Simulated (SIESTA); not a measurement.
## Several settings converged on a (110) slab of GaAs (cut from a parent of space group no. 216; 8 atoms in the cell)

```
CELL_PARAMETERS angstrom
      5.67825     0.00000     0.00000
      0.00000     4.01513     0.00000
      0.00000     0.00000    20.02272
ATOMIC_POSITIONS crystal
  As 0.25000 0.25000 0.34960
  As 0.75000 0.75000 0.44987
  As 0.25000 0.25000 0.55014
  As 0.75000 0.75000 0.65040
  Ga 0.00000 0.25000 0.44987
  Ga 0.50000 0.75000 0.34960
  Ga 0.00000 0.25000 0.65040
  Ga 0.50000 0.75000 0.55014
```

Base method: GGA PBEsol, numerical atomic orbitals DZP, PseudoDojo PBEsol standard norm-conserving potentials (rewritten from UPF to PSML) (SIESTA).

Base settings: XC.functional = GGA; XC.authors = PBEsol; potentials = PseudoDojo PBEsol standard; PAO.BasisSize = DZP; PAO.EnergyShift = 0.005 Ry; MeshCutoff = 350 Ry; kgrid.MonkhorstPack = 2 3 1; OccupationFunction = FD; ElectronicTemperature = 232.09 K; MaxSCFIterations = 150.

Core times come from one kind of shared machine, to one figure; runs under 30 s give none. Along the vacuum and k-point ladders they scatter as much as they change, so they show no trend of cost there.

**The vacuum**

The mesh stays at the base's, so the ladder's end is converged at best in this setting alone.

Only quantities that move along the ladder and can be compared are tabulated; forces are left out, as grid noise moves with the cell; the gap is left out on so coarse a mesh.

| vacuum between outermost atoms (Å) | free energy less the last step's (meV/atom) | core time / last (rough) |
|---|---|---|
| 3.0 | -114.83 | 0.6 |
| 4.0 | -25.48 | 0.9 |
| 5.0 | -9.66 | 0.6 |
| 6.0 | -2.72 | 0.8 |
| 7.0 | -0.52 | 0.6 |
| 8.0 | -0.57 | 1.0 |
| 10.0 | -0.01 | 0.6 |
| 12.0 | -0.01 | 0.8 |
| 14.0 | 0.00 | 1 |
| 17.0 | -0.21 | 1 |
| 20.0 | -0.39 | 0.6 |
| 25.0 | -0.32 | 0.7 |
| 30.0 | 0.00 | 1 |

Smallest vacuum between outermost atoms (Å) that holds the free energy within 1 meV/atom of the last step, with all finer ones: 7.0; the step before is off by 2.7 meV/atom.

**The k-point mesh**

Only quantities that move along the ladder and can be compared are tabulated.

| kgrid.MonkhorstPack | free energy less the last step's (meV/atom) | largest difference of a force vector from the last step's (eV/Å) | core time / last (rough) |
|---|---|---|---|
| 1 2 1 | 179.93 | 0.650 | 0.7 |
| 2 2 1 | 176.27 | 0.324 | 0.6 |
| 2 3 1 | 49.89 | 0.078 | 0.8 |
| 3 3 1 | 50.50 | 0.128 | 0.5 |
| 3 4 1 | 16.08 | 0.049 | 0.6 |
| 3 5 1 | 7.10 | 0.028 | 0.4 |
| 4 5 1 | 5.14 | 0.028 | 0.6 |
| 4 6 1 | 1.76 | 0.016 | 0.6 |
| 5 7 1 | 0.70 | 0.009 | 0.6 |
| 6 8 1 | 0.35 | 0.004 | 0.6 |
| 7 10 1 | 0.11 | 0.001 | 0.9 |
| 8 11 1 | 0.03 | 0.001 | 0.5 |
| 9 13 1 | 0.01 | 0.000 | 0.5 |
| 11 15 1 | 0.00 | 0.000 | 1 |

Coarsest kgrid.MonkhorstPack that holds the free energy within 0.5 meV/atom of the last step, with all finer ones: 6 8 1; the step before is off by 0.70 meV/atom.

Coarsest kgrid.MonkhorstPack that holds the forces within 0.01 eV/Å of the last step, with all finer ones: 5 7 1; the step before is off by 0.016 eV/Å.

Two neighbours can agree and both be off: 2 3 1 and 3 3 1 differ by 0.61 meV/atom in the free energy, yet lie about 50 meV/atom from the last step.

**The cutoff of the real-space grid**

The mesh stays at the base's, so the ladder's end is converged at best in this setting alone.

Only quantities that move along the ladder and can be compared are tabulated; the gap is left out on so coarse a mesh.

```csv
MeshCutoff,free energy less the last step's (meV/atom),core time / last (rough)
175 Ry (176 Ry used),-39.73,–
210 Ry (214 Ry used),-23.66,0.1
245 Ry (250 Ry used),-14.84,0.3
298 Ry (309 Ry used),-6.85,0.4
350 Ry (351 Ry used),-4.61,0.5
420 Ry (429 Ry used),-2.87,0.4
525 Ry (549 Ry used),-0.81,0.6
700 Ry (702 Ry used),0.00,1
```

Coarsest MeshCutoff that holds the free energy within 2 meV/atom of the last step, with all finer ones: 525 Ry (549 Ry used); the step before is off by 2.9 meV/atom.

On the base run: the starting cell has typed, rounded lattice constants, without a prior relaxation at this level. The slab is cut from that crystal, and its faces are unrelaxed. Its lattice was rescaled by up to half a per cent. Spin polarisation is off, though cut faces can carry moments; a gap of a slab can lie between surface states. Values carry the incompleteness of an atom-centred basis. In the base run, forces exceed 1 eV/Å.

Left out of this page: 1 run of the series outside the window shown, repeating another row's setting, or not comparable.
